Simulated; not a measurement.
Base system: ZnInGaO$_{4}$ (space group R3m, No. 160), an ordered model with Ga and Zn in separate layers; in the real crystal they share one site at random.

```
ZnInGaO4
1.0
    1.65738     0.95689     8.58370
   -1.65738     0.95689     8.58370
    0.00000    -1.91377     8.58370
In Ga Zn O
1 1 1 4
Direct
  0.99705   0.99705   0.99705
  0.21287   0.21287   0.21287
  0.78131   0.78131   0.78131
  0.13627   0.13627   0.13627
  0.87883   0.87883   0.87883
  0.28876   0.28876   0.28876
  0.70491   0.70491   0.70491
```

Cartesian axes are those of the cell as printed.

One thing is altered: uniaxial strain ε_yy = +1.69 %, all other strain components held at zero; the atoms relax in the strained cell.

Levels (PAW): PBEsol (420 eV, no spin-orbit coupling); r2SCAN (500 eV, without spin-orbit coupling).

The geometry is relaxed with PBEsol.

* **PBEsol band gap**: 1.10 eV
* **PBEsol gap character**: direct at Γ
* **PBEsol width of the top valence band**: 0.49 eV

With r2SCAN at the same geometry, the band gap grows by 0.56 eV to 1.66 eV; the gap character stays direct at Γ; the width of the top valence band grows by 0.054 eV to 0.55 eV.

Single points use the geometry relaxed with PBEsol. No phonon test of stability was made. k-point labels follow each cell's own Brillouin zone.
